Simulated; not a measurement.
The reference is Co2C (space group Pnnm, No. 58; a = 4.301 Å, b = 4.314 Å, c = 2.840 Å; non-magnetic).

Calculations: PBEsol, PAW, 420 eV (no SOC), earlier PAW set.

One change was made to it. Results:

The band gap is still zero; the shortest interatomic distance shrinks by 0.019 Å to 1.858 Å.

**Question.** Which change produced these results?
(A) pressure −2 GPa
(B) pressure −1 GPa
(C) pressure 5 GPa
(D) pressure 10 GPa
(E) pressure 0.7 GPa

**Answer.** D, pressure 10 GPa. For comparison, the shortest interatomic distance in the other runs: pressure 0.7 GPa gives 1.876 Å; pressure −1 GPa gives 1.879 Å; pressure −2 GPa gives 1.881 Å; pressure 5 GPa gives 1.867 Å.

Load acts through the strain it causes; cell and atoms are relaxed under it. Whether these cells are dynamically stable was not tested. Competing high-pressure phases were not computed. Starting moments died away, wholly or in part, for the base; another magnetic solution may exist. All final runs are without spin polarisation.
